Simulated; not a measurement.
System: antifluorite Na₂O. Method: PBEsol (PAW).

Run with plane-wave cutoff 520 eV, 10×10×10 k mesh, Fermi–Dirac smearing 0.01 eV, scalar-relativistic PAW data made under PBE.

Computed at the level's own relaxed cell.

```
CELL_PARAMETERS angstrom
      0.00000     2.76121     2.76121
      2.76121     0.00000     2.76121
      2.76121     2.76121     0.00000
ATOMIC_POSITIONS crystal
  Na 0.25000 0.25000 0.25000
  Na 0.75000 0.75000 0.75000
  O  0.00000 0.00000 0.00000
```

### Question
List the 11 lowest band energies at Γ above −25 eV (eV, relative to the valence band maximum), grouping those that round alike.

### Answer
At Γ: -21.74 (×3), -21.52 (×3), -14.56, -0.01 (×3), 1.97.

The program is a first-principles code.
